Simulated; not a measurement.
# (Si,Ge)3N4: Ge3N32Si21

A 56-atom cell of (Si,Ge)3N4 started in the beta-Si3N4 type structure, site fractions Si 0.875, Ge 0.125, short-range order +0.05 in the first shell of the mixed sites (0 is random, a negative value favours unlike neighbours), space group P1 at the end.

The mixing enthalpy is taken against the end members in the beta-Si3N4 type type (which need not be the stable form of N4Si3 and Ge3N4), relaxed in the same cell and mesh.

Levels used, each named beside its values: PBE (plane waves to 420 eV, PAW); PBE with spin-orbit coupling (plane waves to 420 eV, PAW). Geometries and values that name no level are of the first. Values not marked SOC have no spin–orbit coupling; PBE gaps are too small against experiment. Its k-point mesh 3×3×3, Fermi–Dirac width 0.01 eV.

| Property | Result |
|---|---|
| volume per atom | 10.87 Å³ |
| N–Si bonds | 1.750 Å on average, from 1.723 to 1.771 (84) |
| Ge–N bonds | 1.839 Å on average, from 1.829 to 1.852 (12) |
| mixing enthalpy per site of the mixed sublattice | 11 meV |
| departure of the mean lattice parameter from Vegard's line | under 0.15 %, inside the noise of the relaxations |
| PBE gap over the mesh and listed points off it | 4.08 eV |
| PBE+SOC gap over the mesh and listed points off it | 4.08 eV |

```xyz
56
Lattice="7.7193 0.0002 2.9481 -3.8593 6.6843 2.9478 -3.8618 -6.6882 5.9014" Properties=species:S:1:pos:R:3 pbc="T T T"
Si    -5.2652    -1.1818     8.1128
Si    -1.3906     5.5093     5.1527
Si     2.4855    -1.1487     5.1504
Si     2.4458    -1.1495     8.1283
Si     1.4163    -5.5564     6.6636
Si     5.2557     1.1744     3.6828
Si    -2.4623     1.2039     3.6516
Ge    -2.4630     1.1691     6.6557
Si    -1.6369    -5.1743     6.6368
Si     2.2506     1.5443     3.6767
Si     2.2378     1.5464     6.6358
Si    -5.4958     1.5558     6.6470
Si    -2.2627    -1.5860     8.1570
Si     1.6200     5.1378     5.1689
Si     5.4836    -1.5184     5.1301
Ge    -2.2579    -1.5792     5.1356
Si    -0.2153     2.7041     2.2070
Si    -0.1941     2.7248     5.1481
Si    -0.1976     2.7385     8.1206
Si     3.6105    -3.9952     8.1171
Ge     0.2569    -2.7434     6.6434
Si     0.2052    -2.7199     9.6193
Si    -3.6471     3.9790     3.6822
Si     0.2317    -2.6921     3.6453
N     -3.8774    -2.2474     8.1138
N      0.0107     4.4642     5.1545
N      3.8798    -2.2064     5.1768
N     -3.9528    -2.2709     5.1531
N     -0.0058    -4.5648     6.6357
N      3.8620     2.2324     3.6729
N      3.8495     2.2445     6.6221
N     -3.9225     2.2879     6.6604
N      1.0482    -2.1735     8.2055
N      4.8889     4.4843     5.1680
N     -2.8021     4.4705     5.1344
N      1.0727    -2.1717     5.0819
N     -4.9000    -4.5003     6.6462
N     -1.0289     2.2167     3.6807
N     -0.9730     2.2627     6.6380
N      2.8070    -4.4780     6.6296
N     -5.2645    -0.1895     6.6546
N     -5.3122    -0.2297     9.5827
N      2.4544    -0.2001     3.6706
N      2.4110    -0.2050     6.6390
N      5.3166     0.1972     2.2323
N      5.2777     0.2245     5.1461
N     -2.4587     0.2405     5.0804
N     -2.4126     0.1420     8.1924
N      1.3899     1.9870     2.2080
N      1.4027     1.9933     5.1501
N      1.3889     1.9918     8.1159
N     -2.4915    -4.6869     5.1721
N     -1.4280    -2.0179     6.7070
N     -1.4099    -2.0407     9.6161
N      2.4698     4.6921     6.6271
N     -1.3525    -1.9957     3.5906
```
